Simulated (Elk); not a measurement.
Elk run on NaBr (P1, 2 atoms in the cell): self-consistent single point.

Computed with PBE, all-electron FP-LAPW, Elk's shipped species files, LAPW+lo basis (Elk).

The change in words: atoms moved at random. Reference geometry:
```xyz
2
Lattice="0.0000 2.9645 2.9645 2.9645 0.0000 2.9645 2.9645 2.9645 0.0000" Properties=species:S:1:pos:R:3 pbc="T T T"
Na     0.0000     0.0000     0.0000
Br     2.9645     2.9645     2.9645
```

Reference input (self-consistent single point, DFT, PBE, all-electron FP-LAPW, Elk's shipped species files, LAPW+lo basis): xctype = 20; rgkmax = 8; stype = 3; swidth = 0.000367493 Ha; ngridk = 5 5 5; gmaxvr = 16 1/bohr; nxoapwlo = 1. This run's input differs from it in these lines:

```diff
@@ -30,6 +30,6 @@
   1   : natoms; atposl, bfcmt below
-  0.0000000000  0.0000000000  0.0000000000    0.0 0.0 0.0
+  -0.0023670000  0.0095970000  0.0026390000    0.0 0.0 0.0
   'Br.in'   : spfname
   1   : natoms; atposl, bfcmt below
-  0.5000000000  0.5000000000  0.5000000000    0.0 0.0 0.0
+  0.5023670000  0.4904030000  0.4973610000    0.0 0.0 0.0
```

Log, with long lists cut:

```
│ Self-consistent loop started │
│ Loop number : 1 │
 total energy                :     -2774.83250206
│ Loop number : 2 │
 total energy                :     -2774.76881534
RMS change in Kohn-Sham potential (target) :   0.7379197531     (  0.1000000000E-05)
Absolute change in total energy (target)   :   0.6368671588E-01 (  0.1000000000E-03)
│ Loop number : 3 │
 total energy                :     -2772.29371698
RMS change in Kohn-Sham potential (target) :   0.4083088544     (  0.1000000000E-05)
Absolute change in total energy (target)   :    2.491020040     (  0.1000000000E-03)
│ Loop number : 4 │
   [... lines left out ...]
Absolute change in total energy (target)   :   0.5734484480E-03 (  0.1000000000E-03)
│ Loop number : 13 │
 total energy                :     -2769.30765900
RMS change in Kohn-Sham potential (target) :   0.1238407133E-06 (  0.1000000000E-05)
Absolute change in total energy (target)   :   0.1435905137E-03 (  0.1000000000E-03)
│ Loop number : 14 │
 total energy                :     -2769.30765674
RMS change in Kohn-Sham potential (target) :   0.2921189175E-07 (  0.1000000000E-05)
Absolute change in total energy (target)   :   0.3815463469E-04 (  0.1000000000E-03)
Convergence targets achieved

│ Loop number : 15 │

Energies :
 Fermi                       :     0.110381806553E-01
 total energy                :     -2769.30765593

Density of states at Fermi energy :   0.2691699752E-06
 (states/Hartree/unit cell)

Estimated indirect band gap :   0.1542731124
 from k-point      1 to k-point      1
Estimated direct band gap   :   0.1542731124
 at k-point      1

Charges :
 core                        :    20.00000000
 valence                     :    26.00000000
 interstitial                :    2.429428140
 muffin-tins (core leakage)
  species :    1 (Na)
   atom    1                 :    10.03287937     (  0.6661338148E-15)
  species :    2 (Br)
   atom    1                 :    33.53769249     (  0.2322373258E-04)
 total in muffin-tins        :    43.57057186
 total calculated charge     :    45.98846480
 total charge                :    46.00000000
 error                       :   0.1153519565E-01

│ Self-consistent loop stopped │
```

The run converged in 15 iterations. The count includes the last loop, which Elk runs after its targets are met. Against the reference run the free energy goes up by 2.5 meV/atom and the gap on the mesh moves little (4.196 to 4.198 eV).

The starting cell comes from a database of computed structures (which also holds hypothetical and non-ambient phases and stackings), without a prior relaxation at this level. Its lattice was rescaled by a random factor within 2.5 % of one. For this run, on top of that: atoms moved at random. Values depend on the basis (sphere radii, cutoffs, local orbitals), which need not be converged.

Cost on one core of a shared machine: roughly 2 min.
